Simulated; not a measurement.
Functionals compared on the (10-10) surface of wurtzite CdS in its 1x1 cell (cut with top plane Cd + S, bottom plane Cd + S), outermost plane spacing 1.21 Å in the ideal cut, in the program (plane waves, PAW). The structure was relaxed with PBE; the other rows are single points on it, each with its references at the same level. Cutoff 420 eV (500 eV for r2SCAN). Ionisation potential less electron affinity is the bulk band gap; PBE's edges come from a band calculation, the others move with the bulk's levels on the slab's mesh. HSE06 used the coarser mesh 4x3x1.

Model: 16-atom slab, Cd8S8, 12.1 Å thick at the start, 6x4x1 mesh, Fermi-Dirac 0.025 eV, dipole correction, all atoms relaxed; start symmetry kept, larger cells not searched; no spin, no spin-orbit, no U. These notes are the PBE run's.

A dash marks a value that is undefined for that row or was read on another mesh.

| functional | surface energy (J/m²) | ionisation potential (eV) | electron affinity (eV) | gap of the slab on its k-mesh (eV) | highest filled level below the top vacuum level (eV) | rough cost of the single point |
|---|---|---|---|---|---|---|
| PBE | 0.32 | 6.08 | 4.97 | 1.36 | 5.96 | – |
| LDA | 0.45 | 6.27 | 5.44 | 1.16 | 6.18 | about 110 core-seconds (a rough figure) |
| PBEsol | 0.38 | 6.09 | 5.11 | 1.27 | 5.98 | about 2.0 core-minutes (a rough figure) |
| RPBE | 0.25 | 6.01 | 4.72 | 1.49 | 5.87 | about 110 core-seconds (a rough figure) |
| r2SCAN | 0.42 | 6.38 | 4.82 | 1.74 | 6.21 | roughly 4 core-minutes |
| HSE06 | 0.35 | 6.76 | 4.62 | – | – | around 24 core-minutes (rough) |

The program is an electronic-structure code.
